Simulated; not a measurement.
Ca: energy against volume

Ca (fcc, Fm-3m, 42.198 Å³/atom at rest, cube axes along x, y and z) under an equal strain ε along all three axes. PBE in a plane-wave DFT program (PAW, default set), 420 eV, 21×21×21 Γ-centred mesh, Fermi-Dirac smearing 0.10 eV; ions are relaxed within the symmetry of each cell.

Here V stands for volume and E for E less E0.

| volume (Å³/atom) | E less E0 (meV/atom) | pressure (GPa) |
|---|---|---|
| 39.716 | 8.38 | 1.18 |
| 40.327 | 4.62 | 0.86 |
| 40.945 | 1.99 | 0.56 |
| 41.568 | 0.46 | 0.28 |
| 42.198 | 0.00 | 0.01 |
| 42.834 | 0.57 | -0.25 |
| 43.477 | 2.13 | -0.49 |
| 44.125 | 4.64 | -0.71 |
| 44.781 | 8.09 | -0.93 |
| 46.111 | ? | ? |

### Question
Fit E against V with the third-order Birch-Murnaghan form, a cubic in V^(-2/3), and predict the withheld value at V = 46.111.

### Answer
With u = V^(-2/3) - 0.0825, the rows have u = 0.0034059, 0.0025360, 0.0016782, 0.0008350, 0.0000034, -0.0008153, -0.0016226, -0.0024164, -0.0032004. Least squares gives E = 0.002 - 75.4·u + 755610·u² - 3265354·u³. Residuals (row less fit): -0.001, 0.003, 0.002, -0.004, -0.002, 0.002, 0.002, -0.002, 0.000; standard error 0.003 (degrees of freedom: 5). Its minimum lies at u = 0.0000499, so V0 = (0.0825499)^(-3/2) = 42.16. There d²E/du² = 1510000, so B0 = (4/9) × 42.16^(-7/3) × 1510000 × 0.160218 = 17.4 GPa (the last factor turns the table's units into GPa). At the withheld row, u = -0.0047327, so E = 0.002 - 75.4 × (-0.0047327) + 755610 × (-0.0047327)² - 3265354 × (-0.0047327)³ = 17.629 meV/atom. The calculation gives 17.63 meV/atom, which the fit meets to the printed digits. The row lies outside the fitted rows, so this is an extrapolation. The fitted rows scatter only by rounding.

In a metal these values are sensitive to mesh and smearing; energies are taken to zero smearing, stresses follow the free energy. Other structures, which can take over under pressure, weren't tried. Rows are the converged runs of the series near zero and its far end; series whose fitted rows scatter by over a few per cent of the range, as at a crossing or softening among them, aren't shown in this form.
